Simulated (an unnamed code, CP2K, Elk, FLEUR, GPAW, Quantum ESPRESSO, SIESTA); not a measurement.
**Sr2Sb (I4/mmm, 6 atoms in the cell) computed with different codes at matched settings**

Self-consistent single point, at a second geometry (lattice scaled by 0.98). First geometry:

```
CELL_PARAMETERS angstrom
     -2.52963     2.52963     8.92548
      2.52963    -2.52963     8.92548
      2.52963     2.52963    -8.92548
ATOMIC_POSITIONS crystal
  Sr 0.00000 0.50000 0.50000
  Sr 0.50000 0.00000 0.50000
  Sr 0.32191 0.32191 0.00000
  Sr 0.67809 0.67809 0.00000
  Sb 0.13467 0.13467 0.00000
  Sb 0.86533 0.86533 0.00000
```

Shared settings, as the unnamed code writes them: kpoints.mp_grid.grid = 4 4 4; scf.occupations.method = fermi_dirac; scf.occupations.width = 0.1 eV. Potentials and cutoffs stand in the table.

| code | model | ΔF from the first geometry (meV/atom) | pressure (GPa) | largest force (eV/Å) | cutoff |
|---|---|---|---|---|---|
| unnamed code | PBEsol, PAW files made with PBE | -8.7 | 0.27 | 0.031 | default |
| Elk | PBEsol, all-electron FP-LAPW, Elk's shipped species files, LAPW+lo basis | -9.2 | – | – | rgkmax 8 |
| SIESTA | GGA PBEsol, numerical atomic orbitals DZP, PseudoDojo PBEsol standard norm-conserving potentials (rewritten from UPF to PSML) | 50.7 | 4.29 | 0.152 | grid 300 Ry |
| GPAW | PBEsol, GPAW PAW datasets PBEsol (made by gpaw-setup) | -6.8 | 0.42 | 0.031 | 600 eV |
| FLEUR | PBEsol, all-electron FLAPW (FLEUR), scalar-relativistic valence | -8.4 | – | 0.030 | Kmax 3.8 1/bohr |
| Quantum ESPRESSO | PBEsol, GBRV 1.5 ultrasoft (PBESOL) pseudopotentials | -8.7 | 0.25 | 0.030 | 40 Ry |
| CP2K | PBEsol, GPW, DZVP-MOLOPT-PBE-GTH basis, GTH-PBE potentials (POTENTIAL_UZH) | 6.2 | 1.43 | 0.007 | grid 500 Ry |

Size of the force on each atom (eV/Å): Sizes of forces hide their directions.

```csv
code,Sr1,Sr2,Sr3,Sr4,Sb5,Sb6
unnamed code,0.000,0.000,0.010,0.010,0.031,0.031
SIESTA,0.000,0.000,0.017,0.017,0.152,0.152
GPAW,0.000,0.000,0.007,0.007,0.031,0.031
FLEUR,0.000,0.000,0.008,0.008,0.030,0.030
Quantum ESPRESSO,0.000,0.000,0.010,0.010,0.030,0.030
CP2K,0.000,0.000,0.007,0.007,0.006,0.006
```

A dash marks a value that a program does not give, or that is left out as unsure.

No clean gap comes from Elk, SIESTA, GPAW, Quantum ESPRESSO and CP2K: levels at the Fermi energy touch, overlap or are partly filled at this smearing.

On the unnamed code's run: spin-orbit coupling is off.

The spread over the programs that give each value: ΔF from the first geometry within 59.9 meV/atom; pressure within 4.04 GPa; largest force within 0.145 eV/Å.

SIESTA and CP2K use small atom-centred bases, whose incompleteness enters pressures, forces and empty levels differently from a plane-wave cutoff. Elk and FLEUR treat all electrons, but the usual bases taken here (sphere radii, linearisation, local orbitals, empty states) were not tested for convergence, so the values are no reference for the others. The unnamed code's pressure is given at a fixed set of plane waves, as the other plane-wave codes print theirs. In the pressure, SIESTA (by 4.02) and CP2K (by 1.16) lie more than 1 GPa from the median of the plane-wave programs. In the force vectors, SIESTA (by 0.121) lies more than 0.08 eV/Å from the median of the plane-wave programs.

The starting cell comes from a database of computed structures (which also holds hypothetical and non-ambient phases and stackings), without a prior relaxation at this level. Its lattice was rescaled by a random factor within 2.5 % of one. For this run, on top of that: lattice scaled by 0.98.

Keys are those of the unnamed code.
